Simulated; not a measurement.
# Several settings converged on Tc3Ir (P6_3/mmc, 8 atoms in the cell)

```yaml
crystal:
  lattice:
    - [5.47924, 0.00000, 0.00000]
    - [-2.73962, 4.74516, 0.00000]
    - [0.00000, 0.00000, 4.32898]
  atoms:
    - { symbol: Tc, position: [0.83969, 0.16031, 0.75000] }
    - { symbol: Tc, position: [0.16031, 0.83969, 0.25000] }
    - { symbol: Tc, position: [0.67938, 0.83969, 0.25000] }
    - { symbol: Tc, position: [0.32062, 0.16031, 0.75000] }
    - { symbol: Tc, position: [0.83969, 0.67938, 0.75000] }
    - { symbol: Tc, position: [0.16031, 0.32062, 0.25000] }
    - { symbol: Ir, position: [0.66667, 0.33333, 0.25000] }
    - { symbol: Ir, position: [0.33333, 0.66667, 0.75000] }
```

Base method: LDA (PW92), default PAW files made with PBE (plane waves).

Base settings: basis.ecutwfc = 36.7 Ry; kpoints.mp_grid.grid = 5 5 6; hamiltonian.xc = lda; hamiltonian.pseudopotentials = {kind: paw} (the program's default PAW files); scf.occupations.method = fermi_dirac; scf.occupations.width = 0.0073 Ry.

Core times come from one kind of shared machine, to one figure; runs under 30 s give none.

**Zone-centre phonons against the cutoff**

In this ladder: phonons.method = dfpt.

The mesh stays at the base's, so the ladder's end is converged at best in this setting alone.

Frequencies are those of the unrelaxed cell, without the LO-TO term of polar crystals.

Only quantities that move along the ladder and can be compared are tabulated.

```csv
basis.ecutwfc,highest zone-centre frequency (cm⁻¹),lowest optical frequency (cm⁻¹),core time / last (rough)
18.4 Ry,348.2,154.2,0.2
25.7 Ry,232.0,72.6,0.3
36.7 Ry,240.6,93.9,0.4
44.1 Ry,240.6,93.9,1
```

Coarsest basis.ecutwfc that holds the lowest optical frequency within 1 cm⁻¹ of the last step, with all finer ones: 36.7 Ry, at about 0.4 of the last step's time; the step before is off by 21 cm⁻¹.

Coarsest basis.ecutwfc that holds the highest zone-centre frequency within 1 cm⁻¹ of the last step, with all finer ones: 36.7 Ry, at about 0.4 of the last step's time; the step before is off by 8.6 cm⁻¹.

**The force threshold of a relaxation**

On Tc₃Ir (P3m1, 8 atoms in the cell): one atom moved by 0.15 angstrom.

In this ladder: relax = atoms.

The mesh stays at the base's, so the ladder's end is converged at best in this setting alone.

Only quantities that move along the ladder and can be compared are tabulated.

| relax.f_tol | largest force left (eV/Å) | relaxation steps | core time / last (rough) |
|---|---|---|---|
| 0.2 eV/Å | 0.0208 | 3 | 0.6 |
| 0.1 eV/Å | 0.0194 | 3 | 0.7 |
| 0.05 eV/Å | 0.0182 | 4 | 0.8 |
| 0.03 eV/Å | 0.0176 | 4 | 0.8 |
| 0.02 eV/Å | 0.0172 | 4 | 0.8 |
| 0.005 eV/Å | 0.0003 | 4 | 0.9 |
| 0.001 eV/Å | 0.0003 | 5 | 1 |

Coarsest relax.f_tol that holds the largest force left within 0.01 eV/Å of the last step, with all finer ones: 0.005 eV/Å; the step before is off by 0.017 eV/Å.

On the base run: the starting cell comes from a database of computed structures (which also holds hypothetical and non-ambient phases and stackings), without a prior relaxation at this level. Its lattice was rescaled by up to half a per cent. Spin polarisation is off. In the base run, with a pressure of about -8 GPa the cell is away from its equilibrium volume at this level. The cutoff lies below the one recommended for these files.

Keys are those of the program.
